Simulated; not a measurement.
**Reactions and rearrangements of defects in Al (fcc): r2SCAN from PBE**

Each row is products less reactants as written, or the first named less the second. The Al atom freed in each of rows 4 to 6, not written there, goes to pure fcc Al. Values in eV. V_X is an empty X site, X_Y an X atom on a Y site, X_i an atom off the sites. "Amid 12 Al" counts the site's nearest neighbours in pure Al; where the two defects are 2.6 to 3.0 Å apart, one of these neighbours is the solute. Rows that turn metallic or change their spin order or moment between the two levels are left out.

Plane-wave PAW calculations with the program, its default PAW set, cutoff 420 eV, 500 eV for r2SCAN. The structures are at rest with PBE, within the held lattices; other levels are single points on them. Neutral cells; Fermi-Dirac smearing of at most 0.10 eV in the solids, energies taken to zero width. The lattices are those relaxed with PBE, so at other levels the solids can be strained, which adds to the spread. A dispersion term (D3(BJ), or D4 for r2SCAN) was computed beside these levels and is taken off wherever the name lacks it. The PAW files were made for PBE and serve at the other functionals too. Space groups of crystals are read within 0.01 Å. No zero-point or thermal terms. The runs are scalar-relativistic, without spin-orbit coupling. No correction for cell size.
- A cell is symmetric and got no random move, so less symmetric positions weren't tried (all rows).
- A relaxation starts from a structure prepared with the learned potential CHGNet (all rows).
- A relaxation runs on a coarser mesh than the energies (all rows).

```json
[
 {"system": "1. Al:Ir_Al + V_Al (V_Al amid 12 Al; 3.9 Å apart) less Al:Ir_Al + V_Al (V_Al amid 12 Al; 3.0 Å apart), 64 sites", "spin state with PBE": "solids without spin", "PBE": "0.03", "r2SCAN": "0.02"},
 {"system": "2. Al:Sn_Al + V_Al (V_Al amid 12 Al; 2.6 Å apart) less Al:Sn_Al + V_Al (V_Al amid 12 Al; 4.0 Å apart), 64 sites", "spin state with PBE": "solids without spin", "PBE": "-0.29", "r2SCAN": "-0.31"},
 {"system": "3. Al:Mo_Al + V_Al (V_Al amid 12 Al; 3.0 Å apart) less Al:Mo_Al + V_Al (V_Al amid 12 Al; 4.0 Å apart), 64 sites", "spin state with PBE": "solids without spin", "PBE": "0.35", "r2SCAN": "0.40"},
 {"system": "4. [Rh_Al] → [Rh_Al + V_Al; V_Al amid 12 Al; 3.0 Å apart], 64 sites", "spin state with PBE": "solids without spin", "PBE": "0.65", "r2SCAN": "?"},
 {"system": "5. [V_Al] → [Sn_Al + V_Al; V_Al amid 12 Al; 2.6 Å apart]; Sn (white tin), 108 sites", "spin state with PBE": "solids without spin", "PBE": "0.54", "r2SCAN": "0.49"},
 {"system": "6. [Zr_Al] → [V_Al + Zr_Al; V_Al amid 12 Al; 2.8 Å apart], 64 sites", "spin state with PBE": "solids without spin", "PBE": "0.88", "r2SCAN": "1.03"},
 {"system": "7. Al:V_Al + Zn_Al (V_Al amid 12 Al; 2.8 Å apart) less Al:V_Al + Zn_Al (V_Al amid 12 Al; 4.0 Å apart), 64 sites", "spin state with PBE": "solids without spin", "PBE": "-0.04", "r2SCAN": "-0.05"},
 {"system": "8. Al:Ti_Al + V_Al (V_Al amid 12 Al; 2.9 Å apart) less Al:Ti_Al + V_Al (V_Al amid 12 Al; 4.0 Å apart), 64 sites", "spin state with PBE": "solids without spin", "PBE": "0.33", "r2SCAN": "0.36"}
]
```

Question: Use a least-squares line through the complete rows, the r2SCAN value on the PBE value, to estimate the missing value. Take the line through the origin.

Answer: With x = the PBE value and y = the r2SCAN value, the seven complete rows give Σx = 1.80, Σy = 1.94, Σx² = 1.3840, Σxy = 1.5223. A row's sign hangs on the direction in which it is written, so the line goes through the origin, with slope b = Σxy/Σx² = 1.100. The fitted rows themselves scatter about the line by 0.05 eV (root mean square; median size 0.01), most for row 5 (-0.10). For row 4, x = 0.65 gives y = (1.100) × (0.65) = 0.72 eV. The run itself gives 0.84 eV, so the line misses by 0.12 eV.
